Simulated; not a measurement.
Structures of equal composition on the (111)A surface of zinc-blende InP (In plane on top): 2x2 Al adatom at H3; 2x2 Al adatom at T4. The slabs share one bottom face, and each structure is named by its start. These are constructed structures in small cells; real faces may alloy, dewet or reconstruct in larger ones, and not all known structures of the face are among them. Slabs of four InP bilayers, Fermi-Dirac smearing of 0.025 eV. Bottom of the slabs: H caps on three of every four P atoms. Relaxed from the named starts with such symmetry as they have, on meshes of like density; energies extrapolated to zero smearing; spin only where a row says so; no spin-orbit coupling, no U. Brackets mark spin-polarised runs, whose order is one that fits the cell.

The numbers are results of PBE (plane waves to 420 eV, PAW), not measurements.

Task: Order them by energy per 1x1 cell (lowest first) at the level PBE.

Result: 2x2 Al adatom at T4 (0.000 eV, a narrow gap of 0.13 eV by band count), 2x2 Al adatom at H3 (0.031 eV, gap 0.31 eV on the mesh)
